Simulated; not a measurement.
Consider the following.

```yaml
crystal:
  lattice:
    - [4.30579, 0.00000, 0.00000]
    - [2.15289, 3.72892, 0.00000]
    - [0.00000, 0.00000, 6.73950]
  atoms:
    - { symbol: Cd, position: [0.00000, 0.00000, 0.00000] }
    - { symbol: I, position: [0.33333, 0.33333, 0.25248] }
    - { symbol: I, position: [0.66667, 0.66667, 0.74752] }
```

No spin polarisation.

All numbers come from PBE-D3(BJ) (plane waves to 420 eV, PAW, no spin-orbit coupling). k-mesh 9×9×5 (Γ-centred); smearing 0.05 eV (Fermi–Dirac).

Question: Predict the gap character, band gap and smallest direct gap.

Answer: The gap character comes out as indirect, K–Γ (75 % along) → k = (0, 0.444, -0.400) in the run's primitive reciprocal basis. The band gap is 2.31 eV and the smallest direct gap comes out as 2.36 eV.

Spin-orbit coupling, missing from the scalar runs, can matter with I. The cells carry an imposed strain or load. Stability against distortions was not tested. The cell was made from CdI₂ in the CdI2 type structure (space group P-3m1, No. 164; layered, stacked along the Cartesian z axis) by this change: biaxial strain +1.50 %, plane normal [001], relaxed out of plane.

The program is an electronic-structure code.
